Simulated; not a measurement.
## ZrSe2: isotropic strain +2.00 %

Take ZrSe₂ in the CdI2 type structure (space group P-3m1, No. 164; a = 3.660 Å, c = 5.841 Å; layered, stacked along the Cartesian z axis; relaxed with 0.1 eV smearing) as the base.

One thing is altered: an isotropic linear strain of +2.00 %, atoms relaxed at fixed cell.

Calculations: PBEsol-D3(BJ)/PAW, spin-orbit coupling left out. k-mesh 18×18×10 (Γ-centred); smearing 0.1 eV (Fermi–Dirac).

The space group stays P-3m1 (No. 164) and the shortest interatomic distance increases by 0.019 Å to 2.674 Å. The energy grows by 11 meV/atom and the band gap stays zero. The largest internal atomic displacement is 0.058 Å.

Cost of the whole job for the changed cell (relaxation, final SCF and bands): very roughly 3 core-minutes.

Stability against distortions was not tested. The final runs are not spin-polarised. The zero gap is a miss of this level of theory: real ZrSe2 is a semiconductor.
